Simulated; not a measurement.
Start of a relaxation of an armchair MoS2 nanoribbon, N = 7, bare edges:

```
CELL_PARAMETERS angstrom
     21.00000     0.00000     0.00000
      0.00000    14.50000     0.00000
      0.00000     0.00000     5.50792
ATOMIC_POSITIONS crystal
  S  0.27286 0.39264 0.66667
  Mo 0.27286 0.50000 0.33333
  S  0.27286 0.60736 0.66667
  S  0.34857 0.39264 0.16667
  Mo 0.34857 0.50000 0.83333
  S  0.34857 0.60736 0.16667
  S  0.42429 0.39264 0.66667
  Mo 0.42429 0.50000 0.33333
  S  0.42429 0.60736 0.66667
  S  0.50000 0.39264 0.16667
  Mo 0.50000 0.50000 0.83333
  S  0.50000 0.60736 0.16667
  S  0.57571 0.39264 0.66667
  Mo 0.57571 0.50000 0.33333
  S  0.57571 0.60736 0.66667
  S  0.65143 0.39264 0.16667
  Mo 0.65143 0.50000 0.83333
  S  0.65143 0.60736 0.16667
  S  0.72714 0.39264 0.66667
  Mo 0.72714 0.50000 0.33333
  S  0.72714 0.60736 0.66667
```

Method: PBE (plane waves to 420 eV, PAW). Mesh 1×1×6. No spin polarisation, so a magnetic state wasn't tested. Isolated but for its images some 11 Å away. An idealised model, cut from the flat sheet. Values not marked SOC lack spin–orbit coupling. Fermi–Dirac width 0.02 eV. Atoms and the period are free.

What does it relax into, and how much energy is released?

The free energy falls by 0.709 eV a period.

```
CELL_PARAMETERS angstrom
     21.00000     0.00000     0.00000
      0.00000    14.50000     0.00000
      0.00000     0.00000     5.46034
ATOMIC_POSITIONS crystal
  S  0.26835 0.39282 0.65818
  Mo 0.28057 0.50000 0.35421
  S  0.26835 0.60718 0.65818
  S  0.34880 0.38988 0.16234
  Mo 0.34435 0.50000 0.84109
  S  0.34880 0.61012 0.16234
  S  0.42254 0.39392 0.66793
  Mo 0.42394 0.50000 0.32814
  S  0.42254 0.60608 0.66793
  S  0.50000 0.39185 0.16646
  Mo 0.50000 0.50000 0.83308
  S  0.50000 0.60815 0.16646
  S  0.57746 0.39392 0.66793
  Mo 0.57606 0.50000 0.32814
  S  0.57746 0.60608 0.66793
  S  0.65120 0.38988 0.16234
  Mo 0.65565 0.50000 0.84109
  S  0.65120 0.61012 0.16234
  S  0.73165 0.39282 0.65818
  Mo 0.71943 0.50000 0.35421
  S  0.73165 0.60718 0.65818
```
